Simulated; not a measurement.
# Step by step: formation energy of the neutral Ti_Al + V_N in AlN (wurtzite, P6₃mc)

Consider the formation energy of the neutral Ti_Al + V_N in AlN (wurtzite, P6₃mc). Reaction: Ti (hcp) + 64 AlN (wurtzite) → cell A + Al (fcc) + 1/2 N2 (gas).

A: a supercell of 128 sites of AlN (wurtzite, P6₃mc) with one empty N site amid 3 Al and 1 Ti; Ti on an Al site (3 N at 2.02–2.05 Å); the closest two of these centres are 1.7 Å apart; spin state with PBE: net moment 2.0 μB a cell.

Setting: static, neutral cells (PAW) whose structures rest at the PBE level. The program runs with its default PAW set. Other levels take these structures. The lattices are those relaxed with PBE, so at other levels the solids can be strained, which adds to the spread. Larger cells are relaxed from a start prepared with the learned potential CHGNet till forces fall under 0.03 eV/Å, which some starts already meet. A dispersion term (D3(BJ), or D4 for r2SCAN) was computed beside these levels and is taken off wherever the name lacks it. The PAW files were made for PBE and serve at the other functionals too. Space groups of crystals are read within 0.01 Å. Spin states are those reached from the starting moments, not proven ground states. Mesh and cell size may move defect energies by 0.1 eV or more. The value holds for the reservoirs listed; other chemical potentials shift it.

Total energies of the cells in eV, at zero smearing width. They compare only within one column; the weights balance every element.

```json
[
 {"cell": "A: AlN:Ti_Al + V_N", "atoms": "127", "weight": "+1", "r2SCAN": "-60995.77839", "PBE+D3(BJ)": "-60758.63519"},
 {"cell": "Al (fcc)", "atoms": "1", "weight": "+1", "r2SCAN": "-540.40590", "PBE+D3(BJ)": "-537.84002"},
 {"cell": "Ti (hcp)", "atoms": "2", "weight": "−1/2", "r2SCAN": "-5008.73695", "PBE+D3(BJ)": "-5000.53140"},
 {"cell": "AlN (wurtzite)", "atoms": "128", "weight": "−1", "r2SCAN": "-59422.59832", "PBE+D3(BJ)": "-59185.95801"},
 {"cell": "N2 (gas)", "atoms": "2", "weight": "+1/2", "r2SCAN": "-769.61785", "PBE+D3(BJ)": "-768.03814"}
]
```

r2SCAN: (-60995.77839) + (-540.40590) − 1/2 × (-5008.73695) − (-59422.59832) + 1/2 × (-769.61785) = 5.974 eV.

PBE+D3(BJ): (-60758.63519) + (-537.84002) − 1/2 × (-5000.53140) − (-59185.95801) + 1/2 × (-768.03814) = 5.729 eV.
